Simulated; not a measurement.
Checking a run of the unnamed code on a (001) slab of NaI (cut from a parent of space group no. 225; 8 atoms in the cell). The aim is a self-consistent single point with DFT, PBE, plane waves, PAW files.

Cell that was meant: a = 4.4718 Å, b = 6.3240 Å, c = 23.6560 Å, α = 90.00°, β = 90.00°, γ = 135.00°.

Part of the input:

Unnamed-code input:
```yaml
    - { symbol: Na, position: [0.00000000, 0.00000000, 0.70409200] }
    - { symbol: Na, position: [1.00000000, 0.50000000, 0.56802900] }
basis:
  ecutwfc: 210.0 eV
kpoints:
  mp_grid: { grid: [5, 5, 1] }
hamiltonian:
```

Output (repeated stretches shortened):

```
   [... lines left out ...]
Symmetry: 16 space group operations
Space group: P4/nmm (ITA 129), of the structure as read, at distance tolerance 7.8e-5 Å
k-points: 6 of 25
Initial density: superposition of atomic densities (neutral atoms: chi_scale 0, normalization atom)
Initial wavefunctions: pseudopotential atomic-orbital guess
Eigensolver: davidson
Functional: x = pbe(κ = 0.804, μ = 0.2195149727645171), c = pbe(β = 0.06672455060314922)
iter 1 solved again at ethr=1.42e-3 eV; its pass at ethr=3.10e-3 eV (dr2=1.48e0 eV) is discarded
SCF iter   1: F=—  HF=-35990.961622 eV  |F-HF|=—  |Δ(HF+E_count)|=         —  Δρ=1.90e-2  dr2=1.48e0  ethr=1.42e-3  ⟨swp⟩=1.2  Hψ=2325  notcnv=0
all-band conjugate gradients solve this SCF's bands
preconditioner: auto → Resta (q_TF=auto, 2.120 Å⁻¹)
   [... lines left out ...]
SCF iter   7: F=—  HF=-35990.147689 eV  |F-HF|=—  |Δ(HF+E_count)|=   5.66e-4  S|Δr|=    0.00e0  Δρ=1.45e-5  dr2=1.69e-6  ethr=2.91e-9  ⟨swp⟩=3.0  Hψ=746  notcnv=0  defer=15
SCF iter   8: F=—  HF=-35990.147690 eV  |F-HF|=—  |Δ(HF+E_count)|=   8.51e-7  S|Δr|=    0.00e0  Δρ=6.48e-6  dr2=2.13e-7  ethr=1.62e-9  ⟨swp⟩=2.0  Hψ=538  notcnv=0  defer=15
SCF iter   9: F=-35990.147690 eV  HF=-35990.147690 eV  |F-HF|=5.20e-9  |Δ(HF+E_count)|=   6.44e-7  S|Δr|=    0.00e0  Δρ=1.70e-6  dr2=3.46e-8  ethr=9.62e-11  ⟨swp⟩=14.2  Hψ=1873  notcnv=0
SCF 1 converged in 9 iterations: F = -35990.147690 eV  dr2 = 3.46e-8
Stability not checked (fill_not_monotonic)
Free energy (F): -35990.147690 eV
Internal energy: -35990.147690 eV  (E = F + TS)
E sigma→0 (E₀):  -35990.147690 eV
Fermi energy:    1.210153 eV
--- Forces (eV/Å), atoms counted from 1 ---
  atom   1  I      0.00000000     0.00000000    -0.00821668
  atom   2  I      0.00000000     0.00000000    -0.22559469
  atom   3  I     -0.00000000     0.00000000     0.22559469
  atom   4  I     -0.00000000     0.00000000     0.00821668
   [... lines left out ...]
  atom   8  Na     0.00000000     0.00000000     0.01681608
--- Stress (GPa, compression-positive) ---
        0.696690       0.000000      -0.000000
        0.000000       0.696690       0.000000
       -0.000000       0.000000       0.430108
  P = ⅓ Tr σ = 0.6078 GPa (6.078 kbar)
  The stress holds the Pulay correction. Without it, at fixed plane waves, as pw.x and ABINIT print it: P = -33.8206 GPa
```

**Question.** Is anything amiss in this input, and did it matter?

**Answer.** The run is not sound. The fault is a basis or grid far too coarse for these potentials. Far below the cutoff that the potentials were made for, the basis cannot represent the orbitals near the nuclei, and the total energy goes wrong, as does the pressure without its Pulay correction (-33.8 GPa here). The corrected pressure, 0.61 GPa, stays close to the sound input's 0.53 GPa, and the forces and the gap shift only modestly. To fix it, restore the cutoff that the potentials need and check convergence. The run converged in 9 iterations without an error; against the sound input the free energy rises by 2.19 eV/atom, the largest force goes from 0.214 to 0.226 eV/Å and the gap on the mesh goes from 3.756 to 3.663 eV.

An input that runs soundly differs in these lines (not the only fix; some lines may just follow from the change or write a value another way):
```diff
-  ecutwfc: 210.0 eV
+  ecutwfc: 420.0 eV
```

With that input, the run converged in 8 iterations: free energy E − TS (on the zero of these files) -36007.6634 eV; top of the valence band (on the code's own zero) -0.64 eV; gap on the k-point mesh 3.76 eV; pressure averaged over the cell with its vacuum 0.53 GPa; largest force (vector length) 0.214 eV/Å (DFT, PBE, plane waves, PAW files).

On the sound input: the starting cell comes from a database of computed structures (which also holds hypothetical and non-ambient phases and stackings), without a prior relaxation at this level. The slab is cut from that crystal, and its faces are unrelaxed. Its lattice was rescaled in the plane by a random factor within 2.5 % of one. Spin-orbit coupling is off. Spin polarisation is off, though cut faces can carry moments; a gap of a slab can lie between surface states.
